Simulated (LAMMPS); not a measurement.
Quenches with several potentials: a melt of Ni (fcc), cooled from 2590 K to 300 K at 1e+13 K/s, at zero pressure.

Interatomic potentials used:
- EAM-type CuNi.eam.alloy: classical MD, pair style eam/alloy, file CuNi.eam.alloy (LAMMPS); Onat and Durukanoglu, J Phys Cond Matt, 26, 035404 (2014)
- EAM-type Ni.adp: classical MD, pair style adp, file Ni.adp (LAMMPS); Mishin et al, Acta Mater, 53, 4029 (2005)
- EAM-type NiAlH_jea.eam.alloy: classical MD, pair style eam/alloy, file NiAlH_jea.eam.alloy (LAMMPS); Moody and Baskes, Modell Sim Mater Sci Eng, 3, 289-307 (1995)
- EAM-type smf7: classical MD, pair style eam, the elements' _smf7.eam files (smf7) (LAMMPS); Foiles, Phys Rev B 32, 7685 (1985)
- EAM-type universal-3 set of Foiles, Baskes and Daw: classical MD, pair style eam, the elements' _u3.eam files (universal-3 set of Foiles, Baskes and Daw) (LAMMPS); Foiles et al, Phys Rev B, 33, 7983 (1986)
- MEAM MoCoNiVFeAlCr_2nn.meam: classical MD, pair style meam, file MoCoNiVFeAlCr_2nn.meam (LAMMPS); Wang, J., Kwon, H., Kim, H.S. et al. A neural network model for high entropy alloy design. npj Comput Mater 9, 60 (2023).
- MEAM Ni.meam: classical MD, pair style meam, file Ni.meam (LAMMPS)
- MEAM library.meam-Ni: classical MD, pair style meam, file library.meam (library.meam-Ni) (LAMMPS); Baskes, Phys Rev B, 46, 2727-2742 (1992)
- SNAP Ni_Zuo_JPCA2020.quadratic.snap: MD with a machine-learned potential, pair style snap, file Ni_Zuo_JPCA2020.quadratic.snap (LAMMPS); Y. Zuo, C. Chen, X, Li, Z. Deng, Y. Chen, J. Behler, G. Csányi, A. V. Shapeev, A. P. Thompson, M. A. Wood, S. P. Ong, "Performance and Cost Assessment of Machine Learning Interatomic Potentials" J. Phys. Chem. A 124, 4, 731-745 (2020)
- SNAP Ni_Zuo_JPCA2020.snap: MD with a machine-learned potential, pair style snap, file Ni_Zuo_JPCA2020.snap (LAMMPS); Y. Zuo, C. Chen, X, Li, Z. Deng, Y. Chen, J. Behler, G. Csányi, A. V. Shapeev, A. P. Thompson, M. A. Wood, S. P. Ong, "Performance and Cost Assessment of Machine Learning Interatomic Potentials" J. Phys. Chem. A 124, 4, 731-745 (2020)

| potential | state | density | coordination number | most common Ni-Ni-Ni angle | energy above the crystal | rough cost (ms per atom and simulated ps) |
|---|---|---|---|---|---|---|
| EAM-type CuNi.eam.alloy | crystallised | 8.66 g/cm³ (one sample) | 11.9 (counted to 3.02 Å) | at the 3° bin centred on 58.5°, after smoothing over three bins (mean of all 98°) | - | 1 to 3 |
| EAM-type Ni.adp | glass | 8.68 g/cm³ (one sample) | 13.1 (counted to 3.26 Å) | at the 3° bin centred on 58.5°, after smoothing over three bins (mean of all 96°) | 0.119 eV/atom | 3 to 10 |
| EAM-type NiAlH_jea.eam.alloy | glass | 8.35 g/cm³ (one sample) | 13.0 (counted to 3.30 Å) | at the 3° bin centred on 58.5°, after smoothing over three bins (mean of all 96°) | 0.102 eV/atom | 1 to 3 |
| EAM-type smf7 | crystallised | 8.80 g/cm³ (one sample) | 12.0 (counted to 3.02 Å) | at the 3° bin centred on 58.5°, after smoothing over three bins (mean of all 98°) | 0.015 eV/atom | 1 to 3 |
| EAM-type universal-3 set of Foiles, Baskes and Daw | crystallised | 8.73 g/cm³ (one sample) | 12.0 (counted to 3.02 Å) | at the 3° bin centred on 58.5°, after smoothing over three bins (mean of all 97°) | 0.036 eV/atom | 1 to 3 |
| MEAM MoCoNiVFeAlCr_2nn.meam | crystallised | 8.63 g/cm³ (one sample) | 11.7 (counted to 3.06 Å) | at the 3° bin centred on 58.5°, after smoothing over three bins (mean of all 98°) | 0.079 eV/atom | 3 to 10 |
| MEAM Ni.meam | glass | 8.49 g/cm³ (one sample) | 10.3 (counted to 2.86 Å) | at the 3° bin centred on 58.5°, after smoothing over three bins (mean of all 98°) | 0.136 eV/atom | 3 to 10 |
| MEAM library.meam-Ni | glass | 8.50 g/cm³ (one sample) | 10.2 (counted to 2.86 Å) | at the 3° bin centred on 58.5°, after smoothing over three bins (mean of all 98°) | 0.156 eV/atom | 1 to 3 |
| SNAP Ni_Zuo_JPCA2020.quadratic.snap | crystallised | 8.64 g/cm³ (one sample) | 11.7 (counted to 3.06 Å) | at the 3° bin centred on 61.5°, after smoothing over three bins (mean of all 97°) | 0.048 eV/atom | 30 to 100 |
| SNAP Ni_Zuo_JPCA2020.snap | crystallised | 8.74 g/cm³ (one sample) | 11.9 (counted to 3.06 Å) | at the 3° bin centred on 58.5°, after smoothing over three bins (mean of all 97°) | 0.055 eV/atom | 100 to 300 |

The cells differ in size, which also affects whether a quench crystallises, so the states don't compare the potentials alone: 2048 atoms for CuNi.eam.alloy, NiAlH_jea.eam.alloy, smf7 and universal-3; 864 for Ni.adp and library.meam-Ni; 500 for MoCoNiVFeAlCr_2nn.meam and Ni.meam; 108 for both SNAP potentials.

The close-packed angle of 60° lies on the edge between the bins centred on 58.5° and 61.5°, so the difference between these two values has no meaning.

Costs are rough: whole-run CPU time with set-up and analysis, from shared machines, in bands a factor of about three wide.

Caution (rows EAM-type CuNi.eam.alloy; EAM-type smf7; EAM-type universal-3 set of Foiles, Baskes and Daw; MEAM MoCoNiVFeAlCr_2nn.meam; SNAP Ni_Zuo_JPCA2020.quadratic.snap; SNAP Ni_Zuo_JPCA2020.snap): the cell keeps the atom count and shape of the starting crystal, which eases freezing.

Caution: the potential MEAM library.meam-Ni is a first-neighbour MEAM set with a 4 Å cutoff, used here without a parameter file and away from the static properties it was fitted to.
